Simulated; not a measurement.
Consider a (001) superlattice of 5 double layers of AlAs and 3 of InP (both in the zinc blende type), in-plane lattice that of Ge; the cell holds Al5As5In3P3; its two interfaces are unlike, and offsets are their mean.

Computed with PBE (plane waves to 420 eV, PAW). Scalar-relativistic, without spin–orbit coupling; PBE gaps are too small against experiment. Its k-point mesh 6×6×1, Fermi–Dirac width 0.01 eV.

Predict its period and gap.


* **period**: 23.44 Å
* **in-plane lattice vector**: 4.078 Å
* **strain of bulk AlAs held on this lattice, in plane and along the normal**: +0.66 %, then -0.64 %
* **strain of bulk InP held on this lattice, in plane and along the normal**: -3.23 %, then +3.33 %
* **PBE gap of the superlattice over the mesh and listed points off it**: 1.03 eV
